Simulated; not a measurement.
## BP: B → Al

Consider BP in the zinc blende structure (space group F-43m, No. 216; a = 4.5366 Å).

Perturbation: full substitution B → Al; the structure is relaxed again.

Calculations: r2SCAN (PAW; 500 eV plane waves; no spin-orbit coupling). Γ-centred 10×10×10 mesh, Fermi–Dirac width 0.05 eV, for the changed cell.

```json
[
 {"quantity": "volume per atom", "base": "11.67 Å³", "changed": "20.56 Å³", "shift": "+8.885 Å³"},
 {"quantity": "density", "base": "2.97 g/cm³", "changed": "2.34 g/cm³", "shift": "-0.63 g/cm³"},
 {"quantity": "lattice parameter a", "base": "8.573 bohr", "changed": "10.353 bohr", "shift": "+1.780 bohr"},
 {"quantity": "shortest interatomic distance", "base": "3.712 bohr", "changed": "4.483 bohr", "shift": "+0.771 bohr"},
 {"quantity": "band gap", "base": "1.41 eV", "changed": "1.93 eV", "shift": "+0.52 eV"},
 {"quantity": "gap character", "base": "indirect, Γ → Γ–X (83 % along)", "changed": "indirect, Γ → X", "shift": "–"},
 {"quantity": "smallest direct gap", "base": "3.60 eV", "changed": "3.91 eV", "shift": "+0.31 eV"},
 {"quantity": "width of the top valence band", "base": "5.74 eV", "changed": "2.85 eV", "shift": "-2.89 eV"},
 {"quantity": "electron mass", "base": "1.3 mₑ along k, 0.22 mₑ across (off the special points)", "changed": "0.76 mₑ along k, 0.25 mₑ across (at X)", "shift": "–"},
 {"quantity": "hole mass (degenerate bands, along [100])", "base": "0.24, 0.24, 0.32 mₑ (at Γ)", "changed": "0.22, 0.54, 0.54 mₑ (at Γ)", "shift": "–"}
]
```

Cost of the whole job for the changed cell (relaxation, final SCF and bands): roughly 50 core-seconds.

Masses are band curvatures over ±0.01 Å⁻¹ around the edge. Along k means along the line from Γ to the band edge. No phonon test of stability was made.
